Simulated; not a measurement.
Adsorption energy and surface dipole of F on the 1x1 (100) surface of rock-salt TiC (cut with top plane C + Ti), one in a 1x1 cell, started at the site 'top Ti', worked from the runs' numbers; total energies count from the potentials' own zero.

Host crystal: rock-salt TiC, a metal or without a clear band gap (PBE).

Level of theory: PBE (plane waves to 420 eV, PAW).

Slab: 9 atoms, 6.6 Å thick at the start under the adsorbate (thin: gaps and levels are the slab's own); k 10x10x1, smearing 0.1 eV, dipole-corrected; 4 atoms held, the rest relaxed; symmetry of the start imposed; no spin, no spin-orbit, no U, no dispersion correction. At the end it is bonded to Ti. In PBE it is, or lies within 0.03 eV of, the lowest of the starts that converged.

| quantity | value |
|---|---|
| slab with the adsorbate | -11815.144 eV |
| clean slab, same cell and mesh | -11007.149 eV |
| reference, ½ F2(g) | -805.593 eV |
| area of the cell | 9.39 Å² |
| change of the step from the bottom to the top vacuum level | 4.219 eV |

Task: What is the adsorption energy against this reference?

Result: E(slab + adsorbate) − E(slab) − E(reference) = -2.40 eV, so in this state the adsorbate is more stable than in the reference, at a coverage of 10.65 a nm².

Task: What dipole does adsorption add to the slab along the outward normal (Helmholtz relation, ε₀ = 0.005526 e/(V·Å))?

Result: p = −ε₀·A·ΔV = -0.219 e·Å = -1.05 D; its negative end points to the vacuum, which raises the vacuum level.
